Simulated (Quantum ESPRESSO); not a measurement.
# A self-consistent single point of Sc6Al16Pd7 (Fm-3m, 29 atoms in the cell) with Quantum ESPRESSO

Method: PBEsol, PseudoDojo standard norm-conserving (PBESOL) pseudopotentials (plane waves; Quantum ESPRESSO).

The input file:

```fortran
&control
  calculation = 'scf',
  outdir = './tmp/',
  pseudo_dir = './',
  verbosity = 'high',
  tprnfor = .true.,
  tstress = .true.,
/
&system
  ibrav = 0,
  nat = 29,
  ntyp = 3,
  ecutwfc = 85,
  occupations = 'smearing',
  smearing = 'methfessel-paxton',
  degauss = 0.0099958,
/
&electrons
  conv_thr = 1.0e-11,
/
ATOMIC_SPECIES
Sc    44.9559  Sc.upf
Al    26.9815  Al.upf
Pd   106.4200  Pd.upf
CELL_PARAMETERS bohr
   0.0000000000    11.7275174972    11.7275174972
  11.7275174972     0.0000000000    11.7275174972
  11.7275174972    11.7275174972     0.0000000000
ATOMIC_POSITIONS crystal
Sc    0.1919800000    0.1919800000    0.8080200000
Sc    0.8080200000    0.8080200000    0.1919800000
Sc    0.8080200000    0.1919800000    0.1919800000
Sc    0.1919800000    0.8080200000    0.8080200000
Sc    0.1919800000    0.8080200000    0.1919800000
Sc    0.8080200000    0.1919800000    0.8080200000
Al    0.3795800000    0.3795800000    0.8612600000
Al    0.6204200000    0.6204200000    0.1387400000
Al    0.6204200000    0.1387400000    0.6204200000
Al    0.3795800000    0.8612600000    0.3795800000
Al    0.3795800000    0.3795800000    0.3795800000
Al    0.6204200000    0.6204200000    0.6204200000
Al    0.1387400000    0.6204200000    0.6204200000
Al    0.8612600000    0.3795800000    0.3795800000
Al    0.1663500000    0.1663500000    0.5009500000
Al    0.8336500000    0.8336500000    0.4990500000
Al    0.8336500000    0.4990500000    0.8336500000
Al    0.1663500000    0.5009500000    0.1663500000
Al    0.1663500000    0.1663500000    0.1663500000
Al    0.8336500000    0.8336500000    0.8336500000
Al    0.4990500000    0.8336500000    0.8336500000
Al    0.5009500000    0.1663500000    0.1663500000
Pd    0.5000000000    0.5000000000    0.5000000000
Pd    0.5000000000    0.5000000000    0.0000000000
Pd    0.0000000000    0.0000000000    0.5000000000
Pd    0.0000000000    0.5000000000    0.5000000000
Pd    0.5000000000    0.0000000000    0.0000000000
Pd    0.5000000000    0.0000000000    0.5000000000
Pd    0.0000000000    0.5000000000    0.0000000000
K_POINTS automatic
3 3 3  0 0 0
```

Output (repeated stretches shortened):

```
     Message from routine setup:
     using ibrav=0 with symmetry is DISCOURAGED, use correct ibrav instead
     G-vector sticks info
     --------------------
     sticks:   dense  smooth     PW     G-vecs:    dense   smooth      PW
     Sum        6445    6445   1687               341317   341317   45911

     bravais-lattice index     =            0
     lattice parameter (alat)  =      16.5852  a.u.
     unit-cell volume          =    3225.8804 (a.u.)^3
     number of atoms/cell      =           29
     number of atomic types    =            3
     number of electrons       =       240.00
     number of Kohn-Sham states=          144
     kinetic-energy cutoff     =      85.0000  Ry
     charge density cutoff     =     340.0000  Ry
     scf convergence threshold =      1.0E-11
     mixing beta               =       0.7000
     number of iterations used =            8  plain     mixing
     Exchange-correlation= PBESOL
                           (   1   4  10   8   0   0   0)

     crystal axes: (cart. coord. in units of alat)
               a(1) = (   0.000000   0.707107   0.707107 )
               a(2) = (   0.707107   0.000000   0.707107 )
               a(3) = (   0.707107   0.707107   0.000000 )

     reciprocal axes: (cart. coord. in units 2 pi/alat)
               b(1) = ( -0.707107  0.707107  0.707107 )
               b(2) = (  0.707107 -0.707107  0.707107 )
               b(3) = (  0.707107  0.707107 -0.707107 )

     ./Sc.upf
     Pseudo is Norm-conserving + core correction, Zval = 11.0
     Using radial grid of 1642 points,  6 beta functions with:

     ./Al.upf
     Pseudo is Norm-conserving + core correction, Zval =  3.0
     Using radial grid of 1876 points,  6 beta functions with:

     ./Pd.upf
     Pseudo is Norm-conserving + core correction, Zval = 18.0
     Using radial grid of 1238 points,  6 beta functions with:

     atomic species   valence    mass     pseudopotential
   [... lines left out ...]
         4        Sc     tau(   4) = (  0.1919800  0.8080200  0.8080200  )
         5        Sc     tau(   5) = (  0.1919800  0.8080200  0.1919800  )
         6        Sc     tau(   6) = (  0.8080200  0.1919800  0.8080200  )
   [... 18 lines left out ...]
        25        Pd     tau(  25) = (  0.0000000  0.0000000  0.5000000  )
        26        Pd     tau(  26) = (  0.0000000  0.5000000  0.5000000  )
        27        Pd     tau(  27) = (  0.5000000  0.0000000  0.0000000  )
        28        Pd     tau(  28) = (  0.5000000  0.0000000  0.5000000  )
        29        Pd     tau(  29) = (  0.0000000  0.5000000  0.0000000  )

     number of k points=     4  Methfessel-Paxton smearing, width (Ry)=  0.0100
                       cart. coord. in units 2pi/alat
        k(    1) = (   0.0000000   0.0000000   0.0000000), wk =   0.0740741
        k(    2) = (   0.2357023   0.2357023  -0.2357023), wk =   0.5925926
        k(    3) = (   0.4714045   0.0000000   0.0000000), wk =   0.4444444
        k(    4) = (  -0.0000000  -0.4714045   0.4714045), wk =   0.8888889

     Dense  grid:   341317 G-vectors     FFT dimensions: ( 100, 100, 100)

     Initial potential from superposition of free atoms

     starting charge     239.9467, renormalised to     240.0000
     Self-consistent Calculation

     iteration #  1     ecut=    85.00 Ry     beta= 0.70
     Davidson diagonalization with overlap

---- Real-time Memory Report at c_bands before calling an iterative solver
          1158 MiB given to the printing process from OS
          1007 MiB allocation reported by mallinfo(arena+hblkhd)
------------------
     ethr =  1.00E-02,  avg # of iterations =  3.0

     total energy              =   -2526.68597449 Ry
     estimated scf accuracy    <      23.14733208 Ry

     iteration #  2     ecut=    85.00 Ry     beta= 0.70
     Davidson diagonalization with overlap

---- Real-time Memory Report at c_bands before calling an iterative solver
          1387 MiB given to the printing process from OS
          1085 MiB allocation reported by mallinfo(arena+hblkhd)
------------------
     ethr =  9.64E-03,  avg # of iterations =  4.0

     total energy              =   -2537.79402725 Ry
     estimated scf accuracy    <      90.56337515 Ry

     iteration #  3     ecut=    85.00 Ry     beta= 0.70
   [... lines left out ...]
------------------
     ethr =  9.64E-03,  avg # of iterations =  4.5

     total energy              =   -2543.52717874 Ry
     estimated scf accuracy    <      10.74495015 Ry

   [... 15 blocks of this kind left out ...]

     iteration # 19     ecut=    85.00 Ry     beta= 0.70
     Davidson diagonalization with overlap

---- Real-time Memory Report at c_bands before calling an iterative solver
          1554 MiB given to the printing process from OS
          1169 MiB allocation reported by mallinfo(arena+hblkhd)
------------------
     ethr =  1.00E-13,  avg # of iterations =  4.0

     total energy              =   -2543.81803734 Ry
     estimated scf accuracy    <          1.3E-11 Ry

     iteration # 20     ecut=    85.00 Ry     beta= 0.70
     Davidson diagonalization with overlap

---- Real-time Memory Report at c_bands before calling an iterative solver
          1554 MiB given to the printing process from OS
          1169 MiB allocation reported by mallinfo(arena+hblkhd)
------------------
     ethr =  1.00E-13,  avg # of iterations =  2.0
     End of self-consistent calculation

          k = 0.0000 0.0000 0.0000 ( 42735 PWs)   bands (ev):

   -73.8461 -73.5549 -73.5549 -73.5549 -73.5549 -73.5549 -73.5549 -39.6124
   -39.6124 -39.6124 -39.4215 -39.4207 -39.4207 -39.4207 -39.4203 -39.4203
   -39.2906 -39.2906 -39.2906 -39.2901 -39.2901 -39.2901 -39.2294 -39.2294
   [... 15 lines left out ...]

     occupation numbers
     1.0000   1.0000   1.0000   1.0000   1.0000   1.0000   1.0000   1.0000
     1.0000   1.0000   1.0000   1.0000   1.0000   1.0000   1.0000   1.0000
     1.0000   1.0000   1.0000   1.0000   1.0000   1.0000   1.0000   1.0000
   [... 15 lines left out ...]

          k = 0.2357 0.2357-0.2357 ( 42751 PWs)   bands (ev):

   -73.8461 -73.5549 -73.5549 -73.5549 -73.5549 -73.5549 -73.5549 -39.6124
   -39.6124 -39.6124 -39.4213 -39.4209 -39.4206 -39.4206 -39.4204 -39.4204
   -39.2906 -39.2905 -39.2905 -39.2902 -39.2902 -39.2901 -39.2294 -39.2293
   [... 15 lines left out ...]

     occupation numbers
     1.0000   1.0000   1.0000   1.0000   1.0000   1.0000   1.0000   1.0000
     1.0000   1.0000   1.0000   1.0000   1.0000   1.0000   1.0000   1.0000
     1.0000   1.0000   1.0000   1.0000   1.0000   1.0000   1.0000   1.0000
   [... 15 lines left out ...]

   [... 2 blocks of this kind left out ...]

     the Fermi energy is    11.7614 ev

!    total energy              =   -2543.81803734 Ry
     estimated scf accuracy    <          8.3E-13 Ry
     smearing contrib. (-TS)   =      -0.00000399 Ry
     internal energy E=F+TS    =   -2543.81803335 Ry

     The total energy is F=E-TS. E is the sum of the following terms:
     one-electron contribution =   -1327.57585283 Ry
     hartree contribution      =     755.55886503 Ry
     xc contribution           =    -418.73240223 Ry
     ewald contribution        =   -1553.06864333 Ry

     convergence has been achieved in  20 iterations

     Forces acting on atoms (cartesian axes, Ry/au):

     atom    1 type  1   force =     0.00000000   -0.00000000   -0.00100187
     atom    2 type  1   force =     0.00000000    0.00000000    0.00100187
     atom    3 type  1   force =    -0.00100187    0.00000000    0.00000000
     atom    4 type  1   force =     0.00100187    0.00000000    0.00000000
     atom    5 type  1   force =     0.00000000   -0.00100187   -0.00000000
     atom    6 type  1   force =     0.00000000    0.00100187    0.00000000
   [... 18 lines left out ...]
     atom   25 type  3   force =     0.00000000   -0.00000000   -0.00000000
     atom   26 type  3   force =     0.00000000   -0.00000000    0.00000000
     atom   27 type  3   force =    -0.00000000   -0.00000000    0.00000000
     atom   28 type  3   force =     0.00000000   -0.00000000   -0.00000000
     atom   29 type  3   force =     0.00000000    0.00000000   -0.00000000

     Total force =     0.016601     Total SCF correction =     0.000002

          total   stress  (Ry/bohr**3)                   (kbar)     P=      -16.56
  -0.00011259   0.00000000   0.00000000          -16.56        0.00        0.00
   0.00000000  -0.00011259   0.00000000            0.00      -16.56        0.00
   0.00000000   0.00000000  -0.00011259            0.00        0.00      -16.56

   JOB DONE.
```

The run converged in 20 iterations.

The starting cell comes from a database of computed structures (which also holds hypothetical and non-ambient phases and stackings), without a prior relaxation at this level. Spin polarisation is off.

Cost on one core of a shared machine: roughly 30 min.
